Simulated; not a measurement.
Input and output of a self-consistent single point for Ge2Sb2Te5 (P-3m1, 9 atoms in the cell) (unnamed code).

Computed with LDA (PW92) with spin-orbit coupling, PAW files made with PBE (plane waves; the unnamed code).

```
CELL_PARAMETERS angstrom
      4.27549     0.00000     0.00000
     -2.13775     3.70268     0.00000
      0.00000     0.00000    18.04411
ATOMIC_POSITIONS crystal
  Ge 0.00000 0.00000 0.33225
  Ge 0.00000 0.00000 0.66775
  Sb 0.33333 0.66667 0.11266
  Sb 0.66667 0.33333 0.88734
  Te 0.00000 0.00000 0.00000
  Te 0.33333 0.66667 0.79011
  Te 0.66667 0.33333 0.20989
  Te 0.33333 0.66667 0.41104
  Te 0.66667 0.33333 0.58896
```

Reference input (self-consistent single point, DFT, PBE, plane waves, PAW files): kpoints.mp_grid.grid = 6 6 2; hamiltonian.xc = pbe; hamiltonian.pseudopotentials = {kind: paw} (the program's default PAW files); scf.occupations.method = gaussian; scf.occupations.width = 0.136 eV. This run's input differs from it in these lines:

Unnamed-code input:
```diff
@@ -18,4 +18,7 @@
 hamiltonian:
-  xc: pbe
-  pseudopotentials: { paw: { folder: ./paw }, kind: paw }
+  xc: lda
+  pseudopotentials: { paw: { folder: ./paw }, kind: paw_fr }
+magnetization:
+  noncollinear: true
+  spin_orbit: true
 scf:
```

The program printed (abridged):

```
SCF iter   1: F=—  HF=-55258.220165 eV  |F-HF|=—  |Δ(HF+E_count)|=         —  Δρ=1.51e-2  dr2=3.80e0  dr2_m=0.00e0 (ungated)  ethr=3.10e-3  |M|=0.00e0 ∫|m|=0.00e0 μB  |m|>n=0.0e0 m-floor=0.0e0 τ_xc=0.0e0  β_m=0.30  ⟨swp⟩=9.9  Hψ=6386  notcnv=0
all-band conjugate gradients solve this SCF's bands
preconditioner: auto → Kerker (q_TF=auto, 2.417 Å⁻¹)
spin=Noncollinear: Kerker preconditioning applied to the charge; magnetization (m_x, m_y, m_z) channels mix plain (no charge-response kernel on spin).
   [... lines left out ...]
SCF iter  11: F=—  HF=-55257.852559 eV  |F-HF|=—  |Δ(HF+E_count)|=   1.22e-7  Δρ=5.81e-6  dr2=4.31e-7  dr2_m=0.00e0 (ungated)  ethr=1.35e-9  |M|=0.00e0 ∫|m|=0.00e0 μB  |m|>n=0.0e0 m-floor=0.0e0 τ_xc=0.0e0  β_m=0.99  ⟨swp⟩=2.6  Hψ=1664  notcnv=0  defer=270
SCF iter  12: F=-55257.852559 eV  HF=-55257.852559 eV  |F-HF|=4.60e-8  |Δ(HF+E_count)|=   3.65e-8  Δρ=2.53e-6  dr2=6.70e-8  dr2_m=0.00e0 (ungated)  ethr=7.25e-11  |M|=0.00e0 ∫|m|=0.00e0 μB  |m|>n=0.0e0 m-floor=0.0e0 τ_xc=0.0e0  ⟨swp⟩=13.9  Hψ=6230  notcnv=0
SCF 1 converged in 12 iterations: F = -55257.852559 eV  dr2 = 6.70e-8
Magnetization: |M| = 0.0000 μB,  M = (+0.0000, +0.0000, +0.0000) μB
Absolute magnetization: 0.0000 μB (∫|m|)
  site 0: m = (+0.0000, +0.0000, +0.0000) μB, |m| = 0.0000 μB  (R = 1.18 Å)
  site 1: m = (+0.0000, +0.0000, +0.0000) μB, |m| = 0.0000 μB  (R = 1.18 Å)
  site 2: m = (+0.0000, +0.0000, +0.0000) μB, |m| = 0.0000 μB  (R = 1.25 Å)
  site 3: m = (+0.0000, +0.0000, +0.0000) μB, |m| = 0.0000 μB  (R = 1.25 Å)
  site 4: m = (+0.0000, +0.0000, +0.0000) μB, |m| = 0.0000 μB  (R = 1.32 Å)
  site 5: m = (+0.0000, +0.0000, +0.0000) μB, |m| = 0.0000 μB  (R = 1.25 Å)
  site 6: m = (+0.0000, +0.0000, +0.0000) μB, |m| = 0.0000 μB  (R = 1.25 Å)
  site 7: m = (+0.0000, +0.0000, +0.0000) μB, |m| = 0.0000 μB  (R = 1.18 Å)
   [... lines left out ...]
Free energy (F): -55257.852559 eV
Fermi energy:    8.344471 eV
   [... lines left out ...]
  atom   9  Te     0.00000000     0.00000000     0.26027090
--- Stress (GPa, compression-positive) ---
       -3.643617       0.000000      -0.000000
       -0.000000      -3.643617       0.000000
       -0.000000       0.000000      -3.752522
  P = ⅓ Tr σ = -3.6799 GPa (-36.799 kbar)
  The stress holds the Pulay correction. Without it, at fixed plane waves, as pw.x and ABINIT print it: P = -3.7211 GPa
```

The run converged in 12 iterations. Against the reference run the pressure goes from -0.37 to -3.68 GPa and the largest force goes from 0.105 to 0.260 eV/Å.

The starting cell comes from a database of computed structures (which also holds hypothetical and non-ambient phases and stackings), without a prior relaxation at this level. Its lattice was rescaled by a random factor within 2.5 % of one. With a pressure of about -4 GPa the cell is away from its equilibrium volume at this level. The unnamed code's pressure includes its estimate of the finite-basis (Pulay) stress. The run gives no clean gap (levels at the Fermi energy touch, overlap or are partly filled at this smearing), which alone does not show that the compound is a metal.

Cost on one core of a shared machine: roughly 3 min.
